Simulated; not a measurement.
Structure of molten Si24O24C12N12 (periodic cell): The frame is taken from the liquid, at a set temperature of 3100 K (mean kinetic temperature of the stretch 3284 K), run with the CHGNet potential and a short-range wall. O and N atoms were pushed apart under 1.9 Å during the dynamics, to hinder bonds among them. The volume is set by the preparation, not predicted. It is a model cell: composition and starting density were chosen by hand, and all elements were melted together. Levels lie close to the Fermi energy in this frame, and no moments were tried. The stretch lasted under a few ps.

```xyz
72
Lattice="9.8929 0.0000 0.0000 0.0000 9.8929 0.0000 0.0000 0.0000 9.8929" Properties=species:S:1:pos:R:3 pbc="T T T"
Si     3.4831     8.1396     0.1050
Si     7.7148     4.5964     6.1408
Si     1.4388     7.5656     1.6208
Si     7.6403     0.4191     5.3330
Si     9.6139     5.9149     7.1895
Si     5.1446     3.2927     8.1379
Si     1.8726     8.7820     5.7171
Si     2.2560     2.0235     3.3611
Si     8.9180     2.4339     3.5594
Si     1.8526     4.7008     0.8847
Si     4.2836     8.7183     3.4170
Si     8.9579     4.0707     0.7955
Si     1.0988     2.3530     5.3462
Si     5.6788     5.8660     8.7701
Si     2.4444     1.4018     9.1930
Si     6.1220     9.4761     1.1545
Si     8.4710     0.6977     2.1995
Si     7.8069     6.2927     0.4829
Si     5.2398     9.2220     8.2869
Si     3.7058     6.4010     6.7332
Si     8.8298     7.6927     5.0723
Si     6.3505     2.8880     1.2766
Si     7.3752     5.6347     3.2645
Si     2.8137     6.1910     8.7218
O      9.8333     5.2064     5.7547
O      6.1245     4.4250     7.1246
O      2.9084     1.1761     5.7261
O      0.6811     8.2102     5.1215
O      8.6195     7.5874     1.0316
O      4.5583     0.0116     6.3167
O      0.8224     2.8385     3.5773
O      2.7807     8.2722     2.0687
O      6.1012     4.2759     9.6640
O      1.2347     3.5694     8.9027
O      8.9711     7.3192     6.8624
O      3.2175     8.4403     4.7982
O      8.0655     3.5992     8.7320
O      0.6801     3.7543     1.2538
O      7.1153     2.1903     2.5030
O      8.7316     0.0974     8.6670
O      8.7394     6.6282     3.5947
O      2.2329     5.9019     3.3967
O      9.3370     5.6090     0.0076
O      5.0813     7.2657     7.1913
O      7.1657     6.7123     9.0562
O      6.0850     1.8614     8.9041
O      4.3535     6.5497     9.7891
O      6.7956     5.0966     4.6653
C      8.9265     3.7294     7.8319
C      1.3512     1.2667     0.7551
C      7.7145     9.6482     8.4051
C      1.9562     8.7934     7.6267
C      2.5053     9.8251     8.3572
C      4.7804     3.0804     2.4114
C      1.6002     2.6756     8.3569
C      5.0386     6.7964     3.0832
C      1.4660     6.0180     2.4690
C      8.4713     2.7403     6.8662
C      3.3243     0.3621     6.5404
C      9.6796     8.2149     1.3635
N      2.0679     7.4421     7.5791
N      8.9384     1.6752     6.1506
N      3.7634     5.0203     8.1591
N      3.5909     3.0193     2.3200
N      2.0095     6.6059     0.1590
N      1.5141     1.2224     1.9869
N      5.2223     8.7875     0.0796
N      7.3392     8.6461     5.3014
N      7.7768     4.3523     1.7482
N      8.7343     0.8648     3.9088
N      5.2688     9.7786     2.5565
N      6.0355     6.4195     2.3741
```

These are PBE, scalar-relativistic without spin-orbit coupling (plane waves to 420 eV, PAW) values and carry that method's errors. Sampling: the zone centre alone; Fermi-Dirac width 0.1 eV; no spin polarisation. One k-point is coarse where levels lie close to the Fermi energy, as here: forces can move by some tenths of an eV/Å on a denser mesh.

### Question
What static pressure (without the ions' kinetic part) does the frame have on this sampling and cutoff?

### Answer
4.79 GPa

### Question
Give the DFT forces beside those of the CHGNet potential, and the mean absolute difference of the components.

### Answer

| atom | Fx | Fy | Fz | Fx CHGNet | Fy CHGNet | Fz CHGNet |
|---|---|---|---|---|---|---|
| Si1 | 1.75 | 0.47 | 1.05 | 0.89 | -0.48 | 1.07 |
| Si2 | -1.87 | -1.15 | -1.04 | -1.20 | -0.31 | -0.68 |
| Si3 | -2.49 | -0.06 | -3.12 | -0.36 | -0.91 | -0.98 |
| Si4 | 1.17 | 0.39 | -1.19 | 1.19 | 0.47 | -0.13 |
| Si5 | 1.11 | -3.06 | 0.52 | 0.21 | -1.65 | -0.09 |
| Si6 | 2.29 | -1.59 | 1.64 | 3.67 | -0.96 | 2.09 |
| Si7 | 6.39 | 2.10 | 3.05 | 6.24 | 2.40 | 2.15 |
| Si8 | 2.09 | -0.64 | -2.04 | 1.28 | -0.33 | -1.43 |
| Si9 | -0.63 | 5.61 | -0.23 | -0.34 | 2.72 | 0.25 |
| Si10 | 2.88 | 2.51 | 0.56 | 1.77 | 3.73 | 0.49 |
| Si11 | -1.00 | -1.60 | -0.66 | -1.23 | -2.18 | -0.24 |
| Si12 | 6.08 | -0.51 | -4.93 | 5.28 | 0.88 | -4.64 |
| Si13 | 0.25 | 0.39 | 2.22 | -0.21 | 0.15 | 0.71 |
| Si14 | -1.42 | -0.69 | -0.45 | -0.60 | -1.42 | 0.14 |
| Si15 | 2.16 | -0.15 | 1.58 | 1.11 | 0.24 | 2.48 |
| Si16 | 3.59 | 2.83 | 4.40 | 1.97 | 2.25 | 3.35 |
| Si17 | -0.89 | -1.66 | -2.40 | -1.32 | -0.38 | -0.34 |
| Si18 | 3.63 | -1.93 | 3.22 | 3.13 | -3.33 | 1.27 |
| Si19 | 0.07 | 0.92 | -1.75 | 1.18 | 0.33 | -1.65 |
| Si20 | 1.96 | -0.83 | -4.12 | 0.34 | -0.41 | -0.41 |
| Si21 | -0.49 | 0.21 | 1.20 | -0.32 | -0.15 | 0.65 |
| Si22 | -0.37 | 1.90 | -1.20 | -0.67 | 3.02 | -2.07 |
| Si23 | 1.45 | -0.41 | -1.32 | 1.32 | 0.24 | -0.76 |
| Si24 | -1.57 | 0.93 | 2.67 | -0.93 | 1.91 | 0.94 |
| O25 | -0.20 | -0.23 | -1.09 | -1.25 | -0.76 | 0.02 |
| O26 | 0.46 | 0.66 | 0.30 | 0.32 | 0.32 | 0.21 |
| O27 | -2.82 | 2.05 | -0.76 | -3.34 | 4.41 | -2.09 |
| O28 | -8.32 | -2.81 | -4.34 | -7.85 | -2.71 | -3.61 |
| O29 | -0.16 | 2.08 | 0.06 | 0.78 | 3.16 | 1.07 |
| O30 | -0.43 | 0.02 | 2.37 | -0.39 | -0.41 | 2.88 |
| O31 | -1.53 | 1.47 | 1.15 | -0.85 | 0.98 | 1.73 |
| O32 | 3.10 | 2.20 | -0.45 | 2.88 | 1.87 | -0.41 |
| O33 | -3.46 | 1.55 | -1.08 | -2.89 | 1.14 | -0.41 |
| O34 | -3.08 | 8.09 | 2.17 | -3.30 | 9.11 | 4.35 |
| O35 | -0.89 | 1.63 | -1.41 | -0.84 | 0.99 | -1.44 |
| O36 | 0.87 | 0.42 | -2.28 | 0.50 | 0.22 | -1.68 |
| O37 | 2.11 | -0.10 | 4.29 | 1.54 | 1.03 | 3.50 |
| O38 | -4.89 | -2.04 | 0.50 | -3.61 | -1.11 | 0.71 |
| O39 | 1.05 | -2.78 | 1.10 | 1.85 | -2.98 | 0.56 |
| O40 | 3.71 | 1.17 | 0.78 | 4.75 | 1.59 | 1.23 |
| O41 | -1.43 | 0.36 | 1.49 | -1.47 | 0.39 | 1.43 |
| O42 | -0.85 | -0.10 | 0.75 | -0.83 | -0.27 | -0.23 |
| O43 | -1.82 | -1.93 | 1.07 | -1.25 | -1.82 | 0.82 |
| O44 | 0.97 | -0.56 | 2.27 | 0.18 | -0.52 | 1.78 |
| O45 | -4.05 | 0.28 | -3.94 | -3.55 | 0.56 | -3.06 |
| O46 | -1.71 | 1.03 | -0.26 | -2.46 | 1.47 | -0.48 |
| O47 | 0.68 | 0.94 | 0.14 | 1.02 | 1.10 | 0.19 |
| O48 | 1.00 | -0.89 | 1.68 | 1.21 | -1.20 | 1.15 |
| C49 | -1.40 | -0.01 | -1.38 | -1.15 | -1.50 | -0.87 |
| C50 | 0.89 | -0.88 | 3.83 | 1.04 | -0.68 | 3.51 |
| C51 | -4.24 | -1.45 | -0.63 | -5.56 | -1.70 | -1.23 |
| C52 | -0.44 | -1.50 | -2.11 | -0.25 | -1.31 | -0.86 |
| C53 | 1.97 | -3.19 | -0.99 | 0.61 | -3.19 | -1.71 |
| C54 | -0.03 | 0.66 | -1.76 | 0.19 | 0.14 | -1.49 |
| C55 | 1.96 | -4.99 | -5.45 | 2.70 | -7.30 | -7.14 |
| C56 | 2.04 | 0.85 | -0.81 | 2.06 | 0.33 | -1.16 |
| C57 | 2.22 | -3.50 | 1.84 | 1.07 | -1.67 | 1.37 |
| C58 | 1.95 | -2.09 | -4.12 | 1.44 | -1.26 | -3.79 |
| C59 | 4.43 | -1.01 | 0.53 | 4.62 | -2.21 | 1.37 |
| C60 | -0.67 | 2.43 | 0.93 | -1.68 | 0.42 | -0.28 |
| N61 | 0.80 | -0.75 | 0.46 | 1.46 | -0.94 | 0.56 |
| N62 | -1.36 | 2.66 | 2.92 | -1.07 | 1.82 | 1.42 |
| N63 | 1.45 | -1.23 | -3.28 | 2.10 | -1.73 | -3.34 |
| N64 | -0.83 | -0.45 | 1.30 | -0.94 | -0.22 | 1.14 |
| N65 | -2.39 | 1.49 | 3.34 | -2.01 | -0.16 | 2.21 |
| N66 | -0.60 | -0.51 | -3.31 | -0.13 | -0.75 | -3.87 |
| N67 | -3.06 | -1.66 | -2.96 | -3.14 | -1.15 | -2.95 |
| N68 | 2.55 | -0.40 | -0.64 | 2.70 | 0.22 | -0.54 |
| N69 | -5.59 | 4.19 | 4.85 | -5.11 | 3.06 | 4.59 |
| N70 | -1.08 | -4.57 | 0.61 | -0.39 | -2.79 | -0.25 |
| N71 | -1.74 | -0.75 | 2.23 | -0.69 | -0.31 | 0.86 |
| N72 | -1.28 | 0.17 | 2.40 | -1.42 | 0.50 | 2.06 |
(forces in eV/Å)
Mean absolute difference 0.681 eV/Å against an r.m.s. DFT component of 2.32 eV/Å.
